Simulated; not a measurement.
Subject: the energy of the planar defects of cell A: its excess over the perfect crystal divided by two times its cross-section, so a mean of the two. Reaction: 44 Rh (fcc) → cell A.

Cell A: a periodic cell of Rh (fcc, Fm-3m) with two planar defects parallel to (311), composition Rh44, 24.4 Å² in cross-section and 25.6 Å long, its in-plane vectors held at the host's; spin state with PBE: run without spin, k-point mesh 13×4×2.
```
Rh
1.0
    2.70970     0.00000     0.00000
    0.00000     8.98707     0.00000
    0.00000     0.00000    25.64754
Rh
44
Direct
  0.00000   0.94431   0.02274
  0.00000   0.49019   0.11417
  0.00000   0.30806   0.25032
  0.00000   0.12570   0.38494
  0.00000   0.85376   0.34029
  0.00000   0.67208   0.47307
  0.50000   0.44431   0.02274
  0.50000   0.26314   0.16053
  0.50000   0.08086   0.29515
  0.50000   0.80806   0.25032
  0.50000   0.62570   0.38494
  0.50000   0.99019   0.11417
  0.50000   0.71673   0.07240
  0.50000   0.53511   0.20518
  0.50000   0.35376   0.34029
  0.50000   0.17208   0.47307
  0.50000   0.89862   0.43130
  0.00000   0.21673   0.07240
  0.00000   0.03511   0.20518
  0.00000   0.76314   0.16053
  0.00000   0.58086   0.29515
  0.00000   0.39862   0.43130
  0.00000   0.94457   0.52274
  0.00000   0.39870   0.61417
  0.00000   0.58083   0.75032
  0.00000   0.76319   0.88494
  0.00000   0.03513   0.84029
  0.00000   0.21681   0.97307
  0.50000   0.44457   0.52274
  0.50000   0.62575   0.66053
  0.50000   0.80803   0.79515
  0.50000   0.08083   0.75032
  0.50000   0.26319   0.88494
  0.50000   0.89870   0.61417
  0.50000   0.17216   0.57240
  0.50000   0.35378   0.70518
  0.50000   0.53513   0.84029
  0.50000   0.71681   0.97307
  0.50000   0.99027   0.93130
  0.00000   0.67216   0.57240
  0.00000   0.85378   0.70518
  0.00000   0.12575   0.66053
  0.00000   0.30803   0.79515
  0.00000   0.49027   0.93130
```

Reference: Rh (fcc, Fm-3m), 2 atoms in the cell, the relaxed perfect crystal repeated, atoms not moved again; spin state with PBE: run without spin, k-point mesh 13×4×31 on the run's own vectors.

Plane-wave PAW calculations with the program, its PAW set soft_1, cutoff 420 eV, 500 eV for r2SCAN. The structures are at rest with PBE, within the held lattices; other levels are single points on them. Neutral cells; Fermi-Dirac smearing of at most 0.10 eV in the solids, energies taken to zero width. The lattices are those relaxed with PBE, so at other levels the solids can be strained, which adds to the spread. Larger cells are relaxed from a start prepared with the learned potential CHGNet, on a coarser mesh till forces fall under 0.03 eV/Å, which some starts already meet. A dispersion term (D3(BJ), or D4 for r2SCAN) was computed beside these levels and is taken off wherever the name lacks it. Space groups of crystals are read within 0.01 Å. Nuclei at rest; no vibrational terms. Cells are local rest points, mostly with their start's symmetry. Values are for these cell sizes. The meshes may leave some tens of mJ/m² unsettled. Cell A has symmetry Cmcm within 0.02 Å and got no random move, so less symmetric positions, which may lie lower, weren't tried. Values are rounded to 10 mJ/m².

**Question.** Estimate the value that r2SCAN returns for this input.

**Answer.** 520 mJ/m², for 44 Rh (fcc) → cell A.

**Question.** What do the other levels give, and how wide is the spread?

**Answer.** 
```
Functional  value (mJ/m²)  less r2SCAN
----------  -------------  -----------
PBE                   490          -30
```

The levels shown span only 30 mJ/m², too little to tell them apart.
